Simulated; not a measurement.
Defect: Ga-vacancy pair (Ga on one host Ti site, one O site vacant) in tetragonal SrTiO3, charge state +1. All values below come from PBE, PAW (plane waves to 420 eV).

80-site cell at the relaxed PBE lattice, one k-point at (0.250, 0.250, 0.250), smearing 0.01 eV, spin-restricted, no finite-size correction. Static, classical nuclei. The charge state is imposed; whether it is stable for some Fermi level was not computed. Forms of the defect that were not tried may lie lower.

Barriers: single points on a 2×2×2 k-point mesh shifted by half a step at the bands' geometries.

Relaxed starting cell (atoms counted from 1):

```yaml
crystal:
  lattice:
    - [11.11060, 0.00000, 0.00000]
    - [0.00000, 11.11060, 0.00000]
    - [0.00000, 0.00000, 7.89363]
  atoms:
    - { symbol: Sr, position: [0.25710, 0.99798, 0.25207] }
    - { symbol: Sr, position: [0.24938, 0.49958, 0.25421] }
    - { symbol: Sr, position: [0.74242, 0.99791, 0.25242] }
    - { symbol: Sr, position: [0.74619, 0.49953, 0.25412] }
    - { symbol: Sr, position: [0.99795, 0.25767, 0.25218] }
    - { symbol: Sr, position: [0.99795, 0.74304, 0.25226] }
    - { symbol: Sr, position: [0.49913, 0.24937, 0.25413] }
    - { symbol: Sr, position: [0.49908, 0.74607, 0.25392] }
    - { symbol: Ga, position: [0.99962, 0.00028, 0.98683] }
    - { symbol: Ti, position: [0.99778, 0.49873, 0.00591] }
    - { symbol: Ti, position: [0.49854, 0.99773, 0.00584] }
    - { symbol: Ti, position: [0.49769, 0.49759, 0.00329] }
    - { symbol: Ti, position: [0.24639, 0.24658, 0.01087] }
    - { symbol: Ti, position: [0.24640, 0.75043, 0.00918] }
    - { symbol: Ti, position: [0.75027, 0.24655, 0.00954] }
    - { symbol: Ti, position: [0.75036, 0.75054, 0.00937] }
    - { symbol: O, position: [0.25821, 0.26060, 0.24457] }
    - { symbol: O, position: [0.25997, 0.74882, 0.24541] }
    - { symbol: O, position: [0.74705, 0.26181, 0.24526] }
    - { symbol: O, position: [0.74513, 0.74765, 0.24585] }
    - { symbol: O, position: [0.99748, 0.49774, 0.24477] }
    - { symbol: O, position: [0.49829, 0.99653, 0.24484] }
    - { symbol: O, position: [0.49821, 0.49784, 0.24508] }
    - { symbol: O, position: [0.12432, 0.37467, 0.99170] }
    - { symbol: O, position: [0.12352, 0.87771, 0.01824] }
    - { symbol: O, position: [0.62523, 0.37505, 0.98640] }
    - { symbol: O, position: [0.62526, 0.87636, 0.99107] }
    - { symbol: O, position: [0.12275, 0.12267, 0.02694] }
    - { symbol: O, position: [0.12598, 0.62546, 0.00132] }
    - { symbol: O, position: [0.62564, 0.12591, 0.00170] }
    - { symbol: O, position: [0.62679, 0.62669, 0.99328] }
    - { symbol: O, position: [0.37412, 0.37548, 0.98281] }
    - { symbol: O, position: [0.37537, 0.87649, 0.98808] }
    - { symbol: O, position: [0.87501, 0.37680, 0.98806] }
    - { symbol: O, position: [0.87732, 0.87907, 0.01883] }
    - { symbol: O, position: [0.37469, 0.12588, 0.99478] }
    - { symbol: O, position: [0.37509, 0.62671, 0.98867] }
    - { symbol: O, position: [0.87789, 0.12512, 0.02032] }
    - { symbol: O, position: [0.87642, 0.62687, 0.99422] }
    - { symbol: Sr, position: [0.99769, 0.25664, 0.75719] }
    - { symbol: Sr, position: [0.99823, 0.74295, 0.75791] }
    - { symbol: Sr, position: [0.49864, 0.24854, 0.75638] }
    - { symbol: Sr, position: [0.49867, 0.74722, 0.75621] }
    - { symbol: Sr, position: [0.25610, 0.99767, 0.75720] }
    - { symbol: Sr, position: [0.24848, 0.49892, 0.75634] }
    - { symbol: Sr, position: [0.74243, 0.99798, 0.75777] }
    - { symbol: Sr, position: [0.74732, 0.49893, 0.75622] }
    - { symbol: Ti, position: [0.24614, 0.24593, 0.50546] }
    - { symbol: Ti, position: [0.24723, 0.74762, 0.50454] }
    - { symbol: Ti, position: [0.74803, 0.24683, 0.50467] }
    - { symbol: Ti, position: [0.74771, 0.74756, 0.50556] }
    - { symbol: Ti, position: [0.99902, 0.99948, 0.51515] }
    - { symbol: Ti, position: [0.99743, 0.49810, 0.50662] }
    - { symbol: Ti, position: [0.49805, 0.99721, 0.50658] }
    - { symbol: Ti, position: [0.49674, 0.49616, 0.51027] }
    - { symbol: O, position: [0.00233, 0.00444, 0.74321] }
    - { symbol: O, position: [0.00343, 0.50487, 0.74514] }
    - { symbol: O, position: [0.50265, 0.00600, 0.74518] }
    - { symbol: O, position: [0.50234, 0.50420, 0.74521] }
    - { symbol: O, position: [0.23734, 0.23667, 0.74248] }
    - { symbol: O, position: [0.23754, 0.75777, 0.74309] }
    - { symbol: O, position: [0.75808, 0.23712, 0.74295] }
    - { symbol: O, position: [0.75926, 0.75861, 0.74359] }
    - { symbol: O, position: [0.37508, 0.12641, 0.49275] }
    - { symbol: O, position: [0.37416, 0.62703, 0.50145] }
    - { symbol: O, position: [0.88022, 0.12299, 0.46535] }
    - { symbol: O, position: [0.87620, 0.62723, 0.49420] }
    - { symbol: O, position: [0.37512, 0.37510, 0.50857] }
    - { symbol: O, position: [0.37547, 0.87708, 0.50368] }
    - { symbol: O, position: [0.87680, 0.37576, 0.50346] }
    - { symbol: O, position: [0.88049, 0.88106, 0.47229] }
    - { symbol: O, position: [0.12195, 0.12372, 0.46345] }
    - { symbol: O, position: [0.12478, 0.62819, 0.48968] }
    - { symbol: O, position: [0.62647, 0.12666, 0.48952] }
    - { symbol: O, position: [0.62623, 0.62793, 0.49945] }
    - { symbol: O, position: [0.12620, 0.37684, 0.49591] }
    - { symbol: O, position: [0.12243, 0.88206, 0.46732] }
    - { symbol: O, position: [0.62699, 0.37592, 0.50352] }
    - { symbol: O, position: [0.62698, 0.87801, 0.49752] }
```
Cell charge +1.

End state 1 differs by these moves (Å; atoms that move under 0.15 Å are left out):

```tsv
atom	element	Δx	Δy	Δz
18	O	-0.22	0.14	0.06
25	O	-0.02	-0.11	-0.20
28	O	0.09	-0.01	-0.23
35	O	-0.11	0.01	-0.16
49	Ti	0.11	-0.14	-0.04
52	Ti	-0.19	0.09	-0.14
56	O	0.10	-0.14	-0.07
60	O	0.17	0.15	0.02
63	O	-0.11	-0.11	0.01
65	O	-0.13	-0.14	-0.09
66	O	-0.20	-0.09	0.18
67	O	-0.18	-0.15	-0.03
68	O	0.14	-0.07	-0.09
70	O	0.13	-0.13	-0.07
71	O	0.08	-0.20	0.20
72	O	-0.02	0.06	0.27
73	O	-0.18	0.27	0.07
74	O	-0.12	0.13	0.07
75	O	-0.17	0.12	-0.02
76	O	0.12	0.16	0.03
77	O	-1.16	1.15	-1.61
78	O	0.13	0.15	0.01
```

Task: What forward and backward barriers to end state 1 does PBE, PAW give?

Result: forward 0.49 eV, backward 0.19 eV; at the saddle point atom 77 has neighbours Ti at 1.77 Å. The saddle point's order was not checked.
